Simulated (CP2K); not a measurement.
A short convergence ladder for zinc-blende InN (not the wurtzite ground state; R3m once one atom is displaced, 2 atoms in the cell)

```
CELL_PARAMETERS angstrom
      3.50379     0.00000     0.00000
      1.75189     3.03437     0.00000
      1.75189     1.01146     2.86083
ATOMIC_POSITIONS crystal
  In 0.00583 0.00583 0.00583
  N  0.25000 0.25000 0.25000
```

Base method: LDA (Pade form), GPW, DZVP-MOLOPT-SR-GTH basis, GTH-PADE potentials (GTH_POTENTIALS) run with CP2K.

Base settings: CUTOFF = 500 Ry; REL_CUTOFF = 40 Ry; SMEAR/METHOD = FERMI_DIRAC; ELECTRONIC_TEMPERATURE = 232.09 K; KPOINTS/SCHEME = MONKHORST-PACK 3 3 3; XC_FUNCTIONAL = PADE; In/BASIS_SET = DZVP-MOLOPT-SR-GTH-q13; In/POTENTIAL = GTH-PADE-q13; N/BASIS_SET = DZVP-MOLOPT-SR-GTH-q5; N/POTENTIAL = GTH-PADE-q5.

**The setting rel cutoff**

The second cell is the first with its lattice scaled by 0.98.

The mesh stays at the base's, so the ladder's end is converged at best in this setting alone.

Only quantities that move along the ladder and can be compared are tabulated.

```csv
REL_CUTOFF,free energy less the last step's (meV/atom),energy of the compressed cell less the first (meV/atom),pressure (GPa),largest difference of a force vector from the last step's (eV/Å)
20 Ry,-17.19,41.96,2.62,0.027
30 Ry,-1.26,39.43,2.16,0.005
40 Ry,-0.09,39.11,2.09,0.000
100 Ry,0.00,39.08,2.09,0.000
```

Coarsest REL_CUTOFF that holds the free energy within 5 meV/atom of the last step, with all finer ones: 30 Ry; the step before is off by 17 meV/atom.

Coarsest REL_CUTOFF that holds the pressure within 0.2 GPa of the last step, with all finer ones: 30 Ry; the step before is off by 0.53 GPa.

Coarsest REL_CUTOFF that holds the forces within 0.02 eV/Å of the last step, with all finer ones: 30 Ry; the step before is off by 0.027 eV/Å.

The energy difference between the two cells stays within 1 meV/atom of the last step's from 30 Ry on, the total only from 40 Ry on: much of the error is common to both cells and cancels.

On the base run: the starting cell has typed, rounded lattice constants, without a prior relaxation at this level. Its lattice was rescaled by up to half a per cent. One atom was moved a little off its site on purpose. Values carry the incompleteness of an atom-centred basis. The run gives no clean gap (levels at the Fermi energy touch, overlap or are partly filled at this smearing), which alone does not show that the compound is a metal. Without a gap this mesh is coarse (it stands for a supercell whose shortest vector is 11 Å).

Left out of this page: 1 run of the series unsound by tests on forces, stress, charge or solver warnings; 3 runs of the series outside the window shown, repeating another row's setting, or not comparable.
